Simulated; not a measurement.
# The (211) surface of rock-salt ZrN in its 1x1 cell (cut with top plane N + Zr, bottom plane N + Zr), outermost plane spacing 0.94 Å in the ideal cut

Computed with PBE (plane waves to 420 eV, PAW).

Model: 24-atom slab, N12Zr12, 10.3 Å thick at the start (thin: gaps and levels are the slab's own), 12x5x1 mesh, Fermi-Dirac 0.1 eV, dipole correction, all atoms relaxed; start symmetry kept, larger cells not searched; no spin, no spin-orbit, no U.

```json
{
 "surface energy (mean of both faces)": "2.44 J/m²",
 "surface_energy_before_relaxation": "3.39 J/m²",
 "work_function_of_the_top_face": "3.78 eV",
 "energy_released_by_relaxation": "3.10 eV",
 "cost": "about 15 core-minutes (a rough figure)"
}
```
